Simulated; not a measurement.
# How the smallest direct gap on the k points sampled of MgIn₂O₄ (Imma, No. 74, 14 atoms in the cell; start mp-676338) moves with the method

No measured value is used here.

| level (code) | value (eV) |
|---|---|
| LDA | 1.36 |
| PBEsol | 1.39 |
| PBEsol+SOC | 1.39 |
| dielectric-dependent PBEsol hybrid | 3.32 |
| PBE0 | 3.67 |

Computed values are for a static lattice. Levels without +SOC have no spin–orbit coupling; where heavier elements are present it shifts gaps, mostly down, and can invert bands.  The dielectric-dependent PBEsol hybrid took an exact-exchange fraction of 0.221 (1/ε∞ as computed). Values are at the PBEsol cell. Cutoffs and k meshes differ between the levels. The program's density-functional and Hartree–Fock values are scalar-relativistic unless marked +SOC, with PAW data made under PBE.

A start named mp-… is a Materials Project structure, which need not be a measured phase.

The program is a code for electronic structure.
